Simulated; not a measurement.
The parent structure is YN in the rock salt structure (space group Fm-3m, No. 225; a = 4.856 Å). Axes: x, y, z lie along the cube axes.

All numbers come from PBEsol, no spin-orbit coupling.

Before the change:

```
Item                            Result
-----------------------------  -------
Pressure                       0.0 GPa
Band gap                       0.08 eV
Shortest interatomic distance  2.428 Å
```

One thing is altered: uniaxial strain ε_zz = −1.50 %, all other strain components held at zero; the atoms relax in the strained cell.

### Question
Predict the new pressure, band gap, energy relative to the base and shortest interatomic distance.

### Answer
The pressure (mean of the normal stresses, compression positive) goes from zero to 2.8 GPa; the band gap becomes zero (base: 0.08 eV); the energy grows by 3.7 meV/atom; the shortest interatomic distance decreases by 0.036 Å, from 2.428 Å to 2.392 Å.

A case with no gap was solved on a k-mesh chosen for an insulator, which is coarse for it. Whether these cells are dynamically stable was not tested. The final runs are not spin-polarised. The zero or small gap of YN can change with the level of theory.
